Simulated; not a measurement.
Structures of equal composition on the (000-1) surface of 4H silicon carbide (C plane on top): (√3x√3)R30° Pb adatom at H3; (√3x√3)R30° Pb adatom at T4. The slabs share one bottom face, and each structure is named by its start. These are constructed structures in small cells; real faces may alloy, dewet or reconstruct in larger ones, and not all known structures of the face are among them. Slabs of about 11 Å with all that they carry, Fermi-Dirac smearing of 0.025 eV. Bottom of the slabs: H caps. Relaxed from the named starts with such symmetry as they have, on meshes of like density; energies extrapolated to zero smearing; no spin-orbit coupling, no U. Spin-polarised runs, if any, are marked in brackets with the moment per √3x√3 cell (one Pb atom), and their order is one that fits the cell; the others ran without spin. Where a second, spin-polarised start was run, the lower counts.

Host crystal: 4H silicon carbide, with a band gap (PBE, scalar-relativistic without spin-orbit coupling).

Calculation: r2SCAN, at the PBE geometry (plane waves to 500 eV, PAW).

**Question.** Put the candidates in order of energy per 1x1 cell, lowest first, for r2SCAN, at the PBE geometry.

**Answer.** (√3x√3)R30° Pb adatom at H3 (0.000 eV [spin, 1.0 μB a cell], a narrow gap of 0.15 eV by band count), (√3x√3)R30° Pb adatom at T4 (0.048 eV [spin, 1.0 μB a cell], no gap over 0.04 eV on the mesh)
